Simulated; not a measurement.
GaN: thickness series

Consider GaN in the zinc blende structure (space group F-43m, No. 216; a = 4.549 Å). Axes: x, y, z lie along the cube axes.

Free-standing slabs (2 atom(s) a layer) normal to [110] with 15 Å of vacuum; in-plane cell held at bulk.

Level of theory: PBE, scalar-relativistic without spin-orbit coupling, earlier PAW set.

Candidates:
(a) 2 layers
(b) 7 layers
(c) 4 layers
(d) 5 layers
(e) 1 layer

Base values:

| Item | Result |
|---|---|
| Smallest direct gap | 1.54 eV |

Q: Order them by smallest direct gap, lowest first.

A: (b) 7 layers (1.44 eV), (d) 5 layers (1.52 eV), (c) 4 layers (1.71 eV), (e) 1 layer (1.95 eV), (a) 2 layers (2.47 eV)

Whether these cells are dynamically stable was not tested. This is not the structure that GaN has at room temperature and ambient pressure.
